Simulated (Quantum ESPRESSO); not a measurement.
**How a calculation on a (001) slab of Sc (cut from a parent of space group no. 194; 4 atoms in the cell) responds to its settings**

```xyz
4
Lattice="3.2728 0.0000 0.0000 -1.6364 2.8343 0.0000 0.0000 0.0000 21.9989" Properties=species:S:1:pos:R:3 pbc="T T T"
Sc     0.0000     1.8895     7.0000
Sc     1.6364     0.9448     9.6663
Sc     0.0000     1.8895    12.3326
Sc     1.6364     0.9448    14.9989
```

Base run A: PBE, SSSP 1.1.2 efficiency (PBE) pseudopotentials (Quantum ESPRESSO 7.5), self-consistent single point.

Its settings: ecutwfc = 60 Ry; occupations = smearing; smearing = fd; degauss = 0.0073499 Ry; mixing_mode = local-TF; potentials = {Sc: Sc_ONCV_PBE-1.0.oncvpsp.upf}; K_POINTS = automatic 12 12 1 0 0 0; conv_thr = 1e-11 Ry; mixing_beta = 0.3.

The starting cell comes from a database of computed structures (which also holds hypothetical and non-ambient phases and stackings), without a prior relaxation at this level. The slab is cut from that crystal, and its faces are unrelaxed. Its lattice was rescaled in the plane by a random factor within 2.5 % of one.

Runs:
- B: ecutwfc: 60 Ry → 50 Ry; pseudopotentials: {Sc: Sc_ONCV_PBE-1.0.oncvpsp.upf} → {Sc: sc_lda_v1.uspp.F.UPF}; ecutrho: default → 400 Ry [LDA (PZ)]
- C: input_dft: default → pbesol [PBEsol]
- D: input_dft: default → rpbe [RPBE]
- E: input_dft: default → revpbe [revPBE]
- F: input_dft: default → blyp [BLYP]

```
run  largest force (eV/Å)
---  --------------------
A                   0.246
B                   0.535
C                   0.364
D                   0.193
E                   0.192
F                   0.219
```

Run D against A: The largest force goes from 0.246 to 0.193 eV/Å.

Run C against A: The largest force goes from 0.246 to 0.364 eV/Å.

Run F against A: The largest force goes from 0.246 to 0.219 eV/Å.
